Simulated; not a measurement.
## Response to strain in AlP

Consider AlP in the zinc blende structure (space group F-43m, No. 216; a = 5.5078 Å). Axes: x, y, z lie along the cube axes.

Strains are applied to the cell and any free atomic positions relax; under biaxial strain the out-of-plane vector relaxes too; under stress the whole cell relaxes.

Level of theory: PBE, PAW, 420 eV (no spin-orbit coupling).

Notes on the quantities. energy relative to the base: free energy F.

| case | energy relative to the base | smallest direct gap | gap character | band gap |
|---|---|---|---|---|
| base | 0 meV/atom | 3.09 eV | indirect, Γ → X | 1.63 eV |
| biaxial strain −2.27 %, plane normal [001], relaxed out of plane | +8.9 meV/atom | 3.20 eV | indirect, Γ → X | 1.43 eV |
| biaxial strain −2.45 %, plane normal [111], relaxed out of plane | +15 meV/atom | 3.12 eV | indirect, Γ → F | 1.40 eV |
| biaxial strain −0.96 %, plane normal [111], relaxed out of plane | +2.2 meV/atom | 3.15 eV | indirect, Γ → F | 1.56 eV |
| isotropic strain +1.41 % | +9.2 meV/atom | 2.73 eV | indirect, Γ → X | 1.71 eV |
| uniaxial strain ε_xx = −5.34 % | +24 meV/atom | 3.37 eV | indirect, Γ → M | 1.18 eV |
| uniaxial strain ε_yy = −2.10 % | +3.6 meV/atom | 3.20 eV | indirect, Γ → M | 1.46 eV |
| tensor shear ε_xz = +1.71 % | +4.6 meV/atom | 2.88 eV | indirect, Γ → X | 1.43 eV |
| uniaxial stress, 2 GPa tension along z | ? | ? | indirect, Γ → X | ? |

**Question.** Complete the table.

**Answer.** 
- uniaxial stress, 2 GPa tension along z, energy relative to the base: +2.8 meV/atom
- uniaxial stress, 2 GPa tension along z, smallest direct gap: 2.96 eV
- uniaxial stress, 2 GPa tension along z, band gap: 1.55 eV

Beyond what the load breaks, stability against distortions was not tested. Labels are those of the standard path for the cell's own space group.
